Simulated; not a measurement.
(Sn)7/(AgI)7 zinc blende (110) superlattice on Sn (AgI held in this type, which need not be the stable form) (the substrate's cell is 0.1 % off cubic on its mesh, so the two in-plane strains differ)

A (110) superlattice of 7 layers of Sn and 7 of AgI (both in the zinc blende type), in-plane lattice that of Sn; the cell holds Sn14Ag7I7 (AgI held in this type, which need not be the stable form); the substrate's cell, relaxed on its own mesh, departs from cubic by 0.1 %. Offsets are the edge of AgI less that of Sn.

Values marked by level come from PBE (plane waves to 420 eV, PAW); HSE06 (plane waves to 420 eV, PAW); HSE06 with spin-orbit coupling (plane waves to 420 eV, PAW). Geometries and values that name no level are of the first. Values not marked SOC have no spin–orbit coupling. Its k-point mesh 7×5×1, Fermi–Dirac width 0.01 eV. HSE06 ran on meshes of its own (4×3×1, 4×3×4); its edges and gaps are taken over the mesh and over extra points off it, mostly where PBE has its edges.

period: 32.99 Å
in-plane lattice vector: 4.710 Å
strain of bulk AgI held on this lattice, in plane and along the normal: +0.51 and +0.37 %, then -0.48 %
PBE gap of the superlattice over the mesh and listed points off it: closed, bands overlapping by 0.1 eV
HSE06 gap of the superlattice over the mesh and listed points off it: 0.16 eV
HSE06+SOC gap of the superlattice over the mesh and listed points off it: 0.22 eV
valence offset with the HSE06 line-up: -1.70 eV
conduction offset with the HSE06 line-up: +0.74 eV
valence offset (HSE06+SOC): -1.61 eV

```xyz
28
Lattice="4.7104 0.0000 0.0000 0.0000 6.6520 0.0000 0.0000 0.0000 32.9874" Properties=species:S:1:pos:R:3 pbc="T T T"
Sn     0.0000     0.0377     0.2968
Sn     2.3552     1.6315    -0.1953
Sn     2.3552     3.0261     2.3357
Sn     0.0000     4.6961     2.3896
Sn     0.0000    -0.2417     4.7215
Sn     2.3552     1.4259     4.7223
Sn     2.3552     3.0769     7.0778
Sn     0.0000     4.7431     7.0778
Sn     0.0000    -0.2417     9.4340
Sn     2.3552     1.4259     9.4332
Sn     2.3552     3.0261    11.8199
Sn     0.0000     4.6961    11.7660
Sn     0.0000     0.0377    13.8588
Sn     2.3552     1.6315    14.3509
Ag     2.3552     3.3587    16.4184
I      0.0000     5.1541    16.5399
Ag     0.0000     0.2430    18.8741
I      2.3552     1.8785    18.9383
Ag     2.3552     3.5598    21.2626
I      0.0000     5.2079    21.2161
Ag     0.0000     0.2091    23.5715
I      2.3552     1.8618    23.5715
Ag     2.3552     3.5598    25.8804
I      0.0000     5.2079    25.9269
Ag     0.0000     0.2430    28.2689
I      2.3552     1.8785    28.2046
Ag     2.3552     3.3587    30.7245
I      0.0000     5.1541    30.6030
```
